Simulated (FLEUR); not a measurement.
Input and output of a self-consistent single point for YFe2 (Fd-3m, 6 atoms in the cell) (FLEUR).

Method of the run: LDA (Vosko-Wilk-Nusair), all-electron FLAPW (FLEUR), scalar-relativistic valence in FLEUR.

The change in words: lattice scaled by 0.98. Reference geometry:
```xyz
6
Lattice="0.0000 3.6746 3.6746 3.6746 0.0000 3.6746 3.6746 3.6746 0.0000" Properties=species:S:1:pos:R:3 pbc="T T T"
Y      1.8373     1.8373     1.8373
Y      0.0000     0.0000     0.0000
Fe     4.5932     4.5932     4.5932
Fe     4.5932     2.7559     2.7559
Fe     2.7559     2.7559     4.5932
Fe     2.7559     4.5932     2.7559
```
Moments meant for the start (each program seeds them in its own way; μB, in the order of the atoms Y Y Fe Fe Fe Fe): 1.0 1.0 4.0 4.0 4.0 4.0.

Reference input (self-consistent single point, DFT, LDA (Vosko-Wilk-Nusair), all-electron FLAPW (FLEUR), scalar-relativistic valence): Kmax = 3.8 1/bohr; GmaxXC = 15.2 1/bohr; xcFunctional = vwn; jspins = 2; l_soc = F; mode = gauss; fermiSmearingEnergy = 0.00999582 Htr; mesh (inpgen div1-3) = 5 5 5; inpgen gamma flag = false; Gmax = 15.2 1/bohr; numbands = 0; maxIterBroyd = 25. This run's input differs from it in these lines:

```diff
@@ -3,5 +3,5 @@
 &input film=f /
--0.0000000000 6.9439687203 6.9439687203
-6.9439687203 0.0000000000 6.9439687203
-6.9439687203 6.9439687203 -0.0000000000
+-0.0000000000 6.8050889679 6.8050889679
+6.8050889679 -0.0000000000 6.8050889679
+6.8050889679 6.8050889679 -0.0000000000
 1.0
@@ -48,5 +48,5 @@
          <bravaisMatrix>
-            <row-1>    0.0000000000000000     6.9439687203000000     6.9439687203000000</row-1>
-            <row-2>    6.9439687203000000     0.0000000000000000     6.9439687203000000</row-2>
-            <row-3>    6.9439687203000000     6.9439687203000000     0.0000000000000000</row-3>
+            <row-1>    0.0000000000000000     6.8050889678999997     6.8050889678999997</row-1>
+            <row-2>    6.8050889678999997     0.0000000000000000     6.8050889678999997</row-2>
+            <row-3>    6.8050889678999997     6.8050889678999997     0.0000000000000000</row-3>
          </bravaisMatrix>
```

Log, with long lists cut:

```
 Iteration:     1   Distance:      36.27812164 me/bohr^3
 Iteration:     2   Distance:      34.34704069 me/bohr^3
 Iteration:     3   Distance:      20.46924456 me/bohr^3
 Iteration:     4   Distance:      12.36215023 me/bohr^3
 Iteration:     5   Distance:      21.20918427 me/bohr^3
   [... 18 lines left out ...]
 Iteration:    24   Distance:       0.00002660 me/bohr^3
 Iteration:    25   Distance:       0.00003383 me/bohr^3
 Iteration:    26   Distance:       0.00001674 me/bohr^3
 Iteration:    27   Distance:       0.00000680 me/bohr^3
 Run finished successfully
 Stop message:
   Structural relaxation: Done

[file out, last iteration]
             iter=     28
[...]
          total density-effective poten   -1.9043013330E+04
          total charge density-energy d   -4.2657209529E+02
 Updated energy parameters for spin:           1
 Updated energy parameters for spin:           2
[...]
 fermi energy and band-weighting factors:
   [... 6 lines left out ...]

[...]
FERMIE:
          first approx. to ef    (T=0)  :   0.368527 htr   (energy of the highest occ. eigenvalue)
          number of occ. states  (T=0)  :        852
          first approx. to seigv (T=0)  : -57.689109 htr
          sum of weights of occ. states :  86.016000
          sum of semicore charge        :   0.000000 e
          fermi energy=   0.37022 har   work function= -10.07412 ev
   [... lines left out ...]
          total moment                 =     5.97764
 Direct bandgap for spin            1 :    5.3032930659657196E-003  Htr
 Direct bandgap for spin            2 :    1.2425507969276828E-002  Htr
 ---->    free energy=                    -11846.2815614513 htr
   [... lines left out ...]
 ***** TOTAL FORCES ON ATOMS *****
 TOTAL FORCE FOR ATOM TYPE=  1  X=  1.701   Y=  1.701   Z=  1.701
                       FX_TOT= 0.000000 FY_TOT= 0.000000 FZ_TOT= 0.000000
 TOTAL FORCE FOR ATOM TYPE=  2  X=  6.805   Y=  6.805   Z=  6.805
                       FX_TOT= 0.000000 FY_TOT= 0.000000 FZ_TOT= 0.000000
 Structural relaxation: Done
```

The run converged in 27 iterations. FLEUR gives forces in its relaxation mode, with a further iteration, so its stop message speaks of a relaxation. Against the reference run the total energy drops by 71.8 meV/atom and the size of the net moment goes from 1.10 to 1.00 μB/atom.

The starting cell comes from a database of computed structures (which also holds hypothetical and non-ambient phases and stackings), without a prior relaxation at this level. For this run, on top of that: lattice scaled by 0.98. The magnetic order is the one reached from the typed start; others were not searched systematically. Values depend on the basis (sphere radii, cutoffs, local orbitals), which need not be converged. The log's line on a gap gives a spacing of levels on this mesh, which the program prints for metals too.

Cost on one core of a shared machine: roughly 4 min.
